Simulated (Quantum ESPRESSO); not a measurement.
Troubleshooting Quantum ESPRESSO: a failed run on VO2 (P4_2/mnm, 6 atoms in the cell). The aim is a self-consistent single point with DFT, PBEsol, plane waves, GBRV 1.5 ultrasoft (PBESOL) pseudopotentials.

Cell that was meant: a = 4.4802 Å, b = 4.4802 Å, c = 3.0262 Å, α = 90.00°, β = 90.00°, γ = 90.00°.

Part of the input:

```fortran
ATOMIC_SPECIES
V     50.9415  v_pbesol_v1.4.uspp.F.UPF
O     15.9990  o_pbesol_v1.2.uspp.F.UPF
ATOMIC_POSITIONS {direct}
V     0.0000000000    0.0000000000    0.0000000000
V     0.5000000000    0.5000000000    0.5000000000
O     0.2996400000    0.2996400000    0.0000000000
```

Output, abridged:

```
     This program is part of the open-source Quantum ESPRESSO suite
     for quantum simulation of materials; please cite

 %%%%%%%%%%%%%%%%%%%%%%%%%%%%%%%%%%%%%%%%%%%%%%%%%%%%%%%%%%%%%%%%%%%%%%%%%%%%%%
     Error in routine read_cards (1):
     unknown option for ATOMIC_POSITION: ATOMIC_POSITIONS {DIRECT}
 %%%%%%%%%%%%%%%%%%%%%%%%%%%%%%%%%%%%%%%%%%%%%%%%%%%%%%%%%%%%%%%%%%%%%%%%%%%%%%

     stopping ...
```

Problem. Read the log: what does the program object to, and what is the fix?

Solution. The fault is a value that the program does not know. The key takes a closed list of words, and names differ between codes. To fix it, use one of the words that the key accepts. The program stopped before any SCF iteration.

The sound input it was made from differs as follows (other fixes are possible):
```diff
-ATOMIC_POSITIONS {direct}
+ATOMIC_POSITIONS {crystal}
```

With that input, the run converged in 16 iterations: free energy E − TS -5705.3544 eV; Fermi level (on the code's own zero) 10.39 eV; pressure -12.76 GPa; largest force (vector length) 0.329 eV/Å; size of the cell's spin moment 2.00 μB (DFT, PBEsol, plane waves, GBRV 1.5 ultrasoft (PBESOL) pseudopotentials).

On the sound input: the starting cell comes from a database of computed structures (which also holds hypothetical and non-ambient phases and stackings), without a prior relaxation at this level. Its lattice was rescaled by a random factor within 2.5 % of one. The magnetic order is the one reached from the typed start; others were not searched systematically. With a pressure of about -13 GPa the cell is away from its equilibrium volume at this level.
